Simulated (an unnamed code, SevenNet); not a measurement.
## BeSO4 (I-4, No. 82): properties by level of theory

| level (code) | equilibrium lattice constant a (Å) | lattice parameter c (Å) |
|---|---|---|
| SevenNet-l3i5 | 4.630 | 6.965 |
| LDA (unnamed code) | 4.430 | 6.865 |
| PBEsol (unnamed code) | 4.535 | 6.927 |
| r²SCAN (unnamed code) | 4.493 | 6.915 |
| r²SCAN-D4 (unnamed code) | 4.440 | 6.906 |

The unnamed code's density-functional and Hartree–Fock values are scalar-relativistic unless marked +SOC, with PAW data made under PBE.

Computed values are for the static lattice.

The unnamed code is an electronic-structure program.
